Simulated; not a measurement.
Start of a relaxation of WS2 on WS2 (WS2 trigonal-prismatic (1H); facing atoms over hollows or bridges):

```xyz
6
Lattice="3.1594 0.0000 0.0000 -1.5797 2.7361 0.0000 0.0000 0.0000 27.3800" Properties=species:S:1:pos:R:3 pbc="T T T"
S      1.5797     0.9120     9.0000
W      0.0000     1.8241    10.5700
S      1.5797     0.9120    12.1400
S      0.0000     0.0000    15.2400
W      1.5797     0.9120    16.8100
S      0.0000     0.0000    18.3800
```

Level of theory: PBE (plane waves to 420 eV, PAW). Spin–orbit coupling is left out. Its k-point mesh 12×12×1, Fermi–Dirac width 0.01 eV. A dipole correction is on.

Without a dispersion term the force test is met over a range of spacings. Held fixed: the whole cell; free forces relaxed under 0.012 eV/Å.

**Question.** What does it relax into, and how much energy is released?

**Answer.** The energy falls by 0.049 eV, and the end has space group P3m1, which the start had and the run cannot lower; the largest move of an atom within the cell is 0.660 Å (S1).

```xyz
6
Lattice="3.1594 0.0000 0.0000 -1.5797 2.7361 0.0000 0.0000 0.0000 27.3800" Properties=species:S:1:pos:R:3 pbc="T T T"
S      1.5797     0.9120     8.3399
W      0.0000     1.8241     9.9211
S      1.5797     0.9120    11.5023
S      0.0000     0.0000    15.8777
W      1.5797     0.9120    17.4589
S      0.0000     0.0000    19.0401
```
